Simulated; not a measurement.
```
CELL_PARAMETERS angstrom
      4.35182     0.00000     0.00000
     -2.17591     3.76878     0.00000
      0.00000     0.00000    10.56561
ATOMIC_POSITIONS crystal
  Bi 0.33333 0.66667 0.19186
  Bi 0.66667 0.33333 0.80814
  Te 0.00000 0.00000 0.00000
  Te 0.33333 0.66667 0.64444
  Te 0.66667 0.33333 0.35556
```

This cell was relaxed with PBEsol. Does r2SCAN give it a gap without spin-orbit coupling?

Yes, about 0.79 eV on the k mesh, so it isn't safe to treat it as a metal; spin-orbit coupling, left out here, can close a gap of this size with elements this heavy.

Spin-orbit coupling is left out.

Bi2Te3 (P-3m1) is not the form stable at room temperature and pressure; it is a metastable, high-pressure, high- or low-temperature or hypothetical form.
